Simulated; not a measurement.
A self-consistent single point of rocksalt GaN (Fm-3m, 2 atoms in the cell; a high-pressure phase, not the wurtzite ground state) with the unnamed code.

Method of the run: LDA (PW92), PAW files made with PBE (plane waves; the unnamed code).

```yaml
crystal:
  lattice:
    - [0.00000, 2.13524, 2.13524]
    - [2.13524, 0.00000, 2.13524]
    - [2.13524, 2.13524, 0.00000]
  atoms:
    - { symbol: Ga, position: [0.00000, 0.00000, 0.00000] }
    - { symbol: N, position: [0.50000, 0.50000, 0.50000] }
```

Reference input (self-consistent single point, DFT, PBEsol, plane waves, PAW files made with PBE): basis.ecutwfc = 30.9 Ry; kpoints.mp_grid.grid = 9 9 9; hamiltonian.xc = pbesol; hamiltonian.pseudopotentials = {kind: paw} (the program's default PAW files); scf.occupations.method = fermi_dirac; scf.occupations.width = 0.0037 Ry. This run's input differs from it in these lines:

Unnamed-code input:
```diff
@@ -14,3 +14,3 @@
 hamiltonian:
-  xc: pbesol
+  xc: lda
   pseudopotentials:
```

The program printed (abridged):

```
SCF iter   1: F=—  HF=-4081.570807 eV  |F-HF|=—  |Δ(HF+E_count)|=         —  Δρ=1.06e-1  dr2=1.48e0  ethr=3.10e-3  ⟨swp⟩=4.5  Hψ=2208  notcnv=0
all-band conjugate gradients solve this SCF's bands
preconditioner: auto → none
SCF iter   2: F=—  HF=-4081.228709 eV  |F-HF|=—  |Δ(HF+E_count)|=   3.42e-1  Δρ=4.60e-2  dr2=2.61e-1  ethr=3.10e-3  ⟨swp⟩=2.0  Hψ=881  notcnv=0
SCF iter   3: F=—  HF=-4081.166744 eV  |F-HF|=—  |Δ(HF+E_count)|=   6.20e-2  Δρ=9.74e-3  dr2=7.43e-3  ethr=1.45e-3  ⟨swp⟩=2.4  Hψ=723  notcnv=0
SCF iter   4: F=—  HF=-4081.161274 eV  |F-HF|=—  |Δ(HF+E_count)|=   5.47e-3  Δρ=1.03e-3  dr2=9.28e-5  ethr=4.13e-5  ⟨swp⟩=2.0  Hψ=966  notcnv=0
SCF iter   5: F=—  HF=-4081.161140 eV  |F-HF|=—  |Δ(HF+E_count)|=   1.34e-4  Δρ=1.35e-4  dr2=1.92e-6  ethr=5.15e-7  ⟨swp⟩=2.0  Hψ=779  notcnv=0
SCF iter   6: F=-4081.161139 eV  HF=-4081.161139 eV  |F-HF|=3.68e-9  |Δ(HF+E_count)|=   1.23e-6  Δρ=1.05e-5  dr2=1.01e-8  ethr=5.56e-10  ⟨swp⟩=6.1  Hψ=2332  notcnv=0
SCF 1 converged in 6 iterations: F = -4081.161139 eV  dr2 = 1.01e-8
Free energy (F): -4081.161139 eV
Internal energy: -4081.160905 eV  (E = F + TS)
E sigma→0 (E₀):  -4081.161022 eV
Entropy (-TS):   -0.000234 eV (-0.117 meV/atom)
Fermi energy:    12.518275 eV
--- Forces (eV/Å), atoms counted from 1 ---
  atom   1  Ga    -0.00000000     0.00000000     0.00000000
  atom   2  N      0.00000000     0.00000000     0.00000000
--- Stress (GPa, compression-positive) ---
      -13.679963       0.000000      -0.000000
        0.000000     -13.679963      -0.000000
       -0.000000       0.000000     -13.679963
  P = ⅓ Tr σ = -13.6800 GPa (-136.800 kbar)
  The stress holds the Pulay correction. Without it, at fixed plane waves, as pw.x and ABINIT print it: P = -14.0868 GPa
```

The run converged in 6 iterations. Against the reference run the pressure goes from -7.66 to -13.68 GPa and the gap on the mesh goes from 0.578 to 0.453 eV.

The starting cell comes from a database of computed structures (which also holds hypothetical and non-ambient phases and stackings), without a prior relaxation at this level. With a pressure of about -14 GPa the cell is away from its equilibrium volume at this level. The unnamed code's pressure includes its estimate of the finite-basis (Pulay) stress.
